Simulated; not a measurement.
## MoTe2 (√7×√7) on MoS2 (3×3), twisted by 160.9° (MoS2 trigonal-prismatic (1H); MoTe2 trigonal-prismatic (1H); layers strained to one cell)

Level of theory: PBE+D3(BJ) (plane waves to 420 eV, PAW). No spin–orbit coupling; the runs are not spin-polarised; with elements this heavy it can move edges by tenths of an eV. Its k-point mesh 4×4×1, Fermi–Dirac width 0.01 eV. A dipole correction is on.

- gap between facing atomic planes: 3.35 Å
- step of the vacuum level across the stack (top less bottom): -0.17 eV
- in-plane strain of MoTe2 against the same sheet relaxed alone: +2.1 %
- interaction energy of the frozen layers: -27.0 meV/Å²
- interaction energy without the D3 term at this geometry: +5.7 meV/Å²
- PBE gap over the mesh and listed points off it: 0.93 eV
- valence and conduction edges under the vacuum level of the lower face: 5.09 and 4.16 eV
- valence and conduction offsets, upper less lower, from the shift of the potential inside the sheets: +0.84 and +0.08 eV
- pair of offsets from the separate layers' vacuum levels: +1.00 and +0.24 eV
- alignment: type II (staggered)

```xyz
48
Lattice="9.4619 0.0000 0.0000 -4.7310 8.1943 0.0000 0.0000 0.0000 27.9400" Properties=species:S:1:pos:R:3 pbc="T T T"
S      1.5752     0.9017     8.9267
S      0.0002     3.6421     8.9309
S     -1.5769     6.3731     8.9309
S      4.7378     0.9045     8.9198
S      3.1454     3.6390     8.9198
S      1.5768     6.3734     8.9309
S      7.8935     0.9133     8.9267
S      6.3097     3.6508     8.9198
S      4.7243     6.3793     8.9267
Mo     0.0064     1.8214    10.4983
Mo    -1.5765     4.5550    10.4973
Mo    -3.1568     7.2781    10.4983
Mo     3.1572     1.8126    10.4831
Mo     1.5745     4.5515    10.4973
Mo     0.0020     7.2821    10.4973
Mo     6.3136     1.8279    10.4831
Mo     4.7221     4.5538    10.4831
Mo     3.1504     7.2891    10.4983
S      1.5871     0.9009    12.0638
S     -0.0002     3.6401    12.0691
S     -1.5784     6.3744    12.0691
S      4.7457     0.9167    12.0437
S      3.1520     3.6261    12.0437
S      1.5786     6.3740    12.0691
S      7.8881     0.9240    12.0638
S      6.2952     3.6516    12.0437
S      4.7176     6.3693    12.0638
Te     2.7069     7.7982    15.4245
Te     6.7692     3.1042    15.4375
Te    -3.3759     6.6394    15.4245
Te     0.6690     1.9509    15.4245
Te     0.0000     5.4629    15.4144
Te     4.0347     0.7799    15.4375
Te     3.3890     4.3102    15.4375
Mo     4.0619     6.2507    17.2223
Mo     8.1133     1.5512    17.2223
Mo    -2.0244     5.0738    17.2098
Mo     2.0177     0.3923    17.2223
Mo     1.3492     3.9042    17.2098
Mo     0.6752     7.4106    17.2098
Mo     4.7310     2.7314    17.2160
Te     2.6986     7.7999    19.0098
Te     6.7606     3.1220    19.0032
Te    -3.3732     6.6314    19.0098
Te     0.6747     1.9573    19.0098
Te     0.0000     5.4629    19.0004
Te     4.0544     0.7784    19.0032
Te     3.3779     4.2939    19.0032
```
